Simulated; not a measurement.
Given:

```xyz
7
Lattice="1.6780 0.9688 8.7047 -1.6780 0.9688 8.7047 0.0000 -1.9376 8.7047" Properties=species:S:1:pos:R:3 pbc="T T T"
In     0.0000     0.0000    26.0439
Ga     0.0000     0.0000     5.5782
Zn     0.0000     0.0000    20.4044
O      0.0000     0.0000     3.5510
O      0.0000     0.0000    22.9209
O      0.0000     0.0000     7.5432
O      0.0000     0.0000    18.4144
```

No spin polarisation.

0.170 holes added to each cell, a density of 2.0×10^21 cm⁻³, with a uniform compensating background at fixed cell and a 300 K Fermi–Dirac width.

Level of theory: PBE, scalar-relativistic without spin-orbit coupling, earlier PAW set. Settings: 16×16×16 k-points, 0.0259 eV Fermi–Dirac smearing.

Q: Estimate the Fermi level relative to the doped band's edge (positive inside the band; to 0.05 eV).

A: +0.05 eV.

Q: What gap character does the calculation give?

A: Direct at Γ.

Q: What gap between the host's bands does the calculation give?

A: 1.31 eV.

Carriers are added with a uniform compensating background; total energy and stress of such cells depend on the potential's zero and are not compared; many-body gap narrowing is missing at this level. Whether these cells are dynamically stable was not tested. The cell was made from ZnInGaO4 (space group R3m, No. 160) by this change: holes 2.0×10^21 cm⁻³.
